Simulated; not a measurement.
## One base run on a (001) slab of CdO (cut from a parent of space group no. 225; 12 atoms in the cell) and variants with one or two settings moved

```
CdO
1.0
    3.33895     0.00000     0.00000
   -3.33895     3.33895     0.00000
    0.00000     0.00000    21.80500
Cd O
6 6
Direct
  0.00000   0.00000   0.33758
  0.00000   0.50000   0.22931
  0.00000   0.00000   0.55414
  0.00000   0.50000   0.44586
  0.00000   0.00000   0.77070
  0.00000   0.50000   0.66242
  0.00000   0.50000   0.33758
  0.00000   0.00000   0.22931
  0.00000   0.50000   0.55414
  0.00000   0.00000   0.44586
  0.00000   0.50000   0.77070
  0.00000   0.00000   0.66242
```

Base run A: the program with PBE, self-consistent single point.

Its settings: kpoints.mp_grid.grid = 11 11 1; hamiltonian.xc = pbe; hamiltonian.pseudopotentials = {kind: paw} (the program's default PAW files); scf.occupations.method = methfessel_paxton; scf.occupations.width = 0.1 eV.

The starting cell comes from a database of computed structures (which also holds hypothetical and non-ambient phases and stackings), without a prior relaxation at this level. The slab is cut from that crystal, and its faces are unrelaxed. Spin polarisation is off, though cut faces can carry moments; the slab shows no gap.

ΔF is the free energy per atom less that of run A. 

Runs C sample the zone with one or two k-points, far too few for so small a cell.

Runs:
- B: vacuum of 6 angstrom (first run: 10 Å)
- C: kpoints.mp_grid.grid: 11 11 1 → 1 1 1
- D: 1 x 2 x 1 supercell, mesh divided and rounded up; kpoints.mp_grid.grid: 11 11 1 → 11 6 1
- E: vacuum of 8 angstrom (first run: 10 Å); efield.axis: default → 3; efield.dipole_correction: default → true
- F: scf.mixing.preconditioner: default (the program chose LDOS) → none
- G: scf.mixing.algorithm: default (the program chose MSR1) → broyden; scf.mixing.beta: default → 0.7
- H: scf.mixing.algorithm: default (the program chose MSR1) → msr1

| run | ΔF (meV/atom) | largest force (eV/Å) | k-points | valence electrons |
|---|---|---|---|---|
| A | 0.00 | 0.143 | 21 | 156 |
| B | -0.32 | 0.143 | 21 | 156 |
| C | 306.0 | 1.161 | 1 | 156 |
| D | 0.07 | 0.145 | 34 | 312 |
| E | -0.01 | 0.143 | 21 | 156 |
| F | 0.00 | 0.143 | 21 | 156 |
| G | 0.00 | 0.143 | 21 | 156 |
| H | 0.00 | 0.143 | 21 | 156 |

Run C against A: The free energy rises by 306 meV/atom and the largest force goes from 0.143 to 1.161 eV/Å.

Run E against A: The free energy stays essentially unchanged (within 1 meV/atom) and the largest force stays at 0.143 eV/Å.

Keys are those of the program.
